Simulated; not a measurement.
Base system: TiTe$_{2}$ in the CdI2 type structure (space group P-3m1, No. 164; a = 3.697 Å, c = 6.384 Å; layered, stacked along the Cartesian z axis).

Calculations: PBE-D3(BJ) (PAW; 420 eV plane waves; scalar-relativistic without spin-orbit coupling).

Before the change:

- Volume per atom = 25.19 Å³

The change: the layers are restacked (two layers a cell, second turned by 180° and not shifted, start P6_3/mmc; a/√3 is a third of the long diagonal of a hexagonal layer's cell, and shifts in brackets are in units of the in-plane vectors) and relaxed.

Starting cell:

```
CELL_PARAMETERS angstrom
     -1.84866    -3.20197     0.00000
     -1.84866     3.20197     0.00000
      0.00000     0.00000   -12.76797
ATOMIC_POSITIONS crystal
  Te 0.66667 0.33333 0.00000
  Ti 0.00000 0.00000 0.86445
  Te 0.33333 0.66667 0.72890
  Te 0.33333 0.66667 0.50000
  Ti 0.00000 0.00000 0.36445
  Te 0.66667 0.33333 0.22890
```

### Question
How does this affect the energy relative to the base and volume per atom?

### Answer
The energy grows by 0.06 eV/atom; the volume per atom rises by 3.12 Å³, from 25.19 Å³ to 28.31 Å³.

The relaxation kept the P6_3/mmc symmetry, so the layers could not slide away from the stacking with Te directly above Te across the gap. No phonon test of stability was made. The final runs are not spin-polarised.
